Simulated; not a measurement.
Take LaN in the rock salt structure (space group Fm-3m, No. 225; a model cell; relaxed with 0.1 eV smearing) as the base.

```xyz
2
Lattice="0.0000 2.6248 2.6248 2.6248 0.0000 2.6248 2.6248 2.6248 0.0000" Properties=species:S:1:pos:R:3 pbc="T T T"
La     2.6248     2.6248     2.6248
N      0.0000     0.0000     0.0000
```

Cartesian axes are those of the cell as printed.

All numbers come from PBEsol, without spin-orbit coupling.

Strains are applied to the cell and any free atomic positions relax; under biaxial strain the out-of-plane vector relaxes too; under stress the whole cell relaxes.

One change was made to it. Results:

The energy increases by 20 meV/atom; the volume per atom falls by 0.578 Å³ to 17.51 Å³.

Q: Name the change that was made.
A. uniaxial strain ε_yy = +4.47 %
B. uniaxial stress, 5 GPa compression along z
C. uniaxial strain ε_yy = +3.27 %
D. biaxial strain −1.05 %, plane normal [110], relaxed out of plane
E. biaxial strain −2.55 %, plane normal [001], relaxed out of plane

A: E, biaxial strain −2.55 %, plane normal [001], relaxed out of plane. For comparison, the energy relative to the base in the other runs: uniaxial stress, 5 GPa compression along z gives +7.3 meV/atom; uniaxial strain ε_yy = +3.27 % gives +12 meV/atom; biaxial strain −1.05 %, plane normal [110], relaxed out of plane gives +3.0 meV/atom; uniaxial strain ε_yy = +4.47 % gives +22 meV/atom.

Stability under load was not tested beyond the relaxation. The base started in P3_121 and relaxed to Fm-3m at this level. All final runs are without spin polarisation.
